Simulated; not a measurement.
# Response to strain in PtS

Take PtS (space group P4_2/mmc, No. 131) as the base.

```yaml
crystal:
  lattice:
    - [3.47510, 0.00000, 0.00000]
    - [0.00000, 3.47510, 0.00000]
    - [0.00000, 0.00000, 6.06727]
  atoms:
    - { symbol: Pt, position: [0.00000, 0.50000, 0.00000] }
    - { symbol: Pt, position: [0.50000, 0.00000, 0.50000] }
    - { symbol: S, position: [0.00000, 0.00000, 0.25000] }
    - { symbol: S, position: [0.00000, 0.00000, 0.75000] }
```

Cartesian axes are those of the cell as printed.

Strains are applied to the cell and any free atomic positions relax; under biaxial strain the out-of-plane vector relaxes too.

All numbers come from plane-wave PAW DFT at the PBEsol level (unnamed code 420 eV), no spin-orbit coupling.

```tsv
biaxial strain, plane normal [001], relaxed out of plane (%)	band gap (eV)
-3	0.40
-2.4	0.43
-1.8	?
-1.2	0.48
-0.6	0.51
0	0.52
```

### Question
Fit E_g = E₀ + Dε (ε in %) to the rows shown and predict the withheld row.

### Answer
Least squares on the printed values gives E₀ = 0.53 eV, D = 41.3 meV per % of strain (largest residual 0.01 eV); this predicts 0.45 eV, and the run gives 0.46 eV, in agreement.

With Pt present, leaving out spin-orbit coupling can change the band edges. Stability against distortions was not tested.
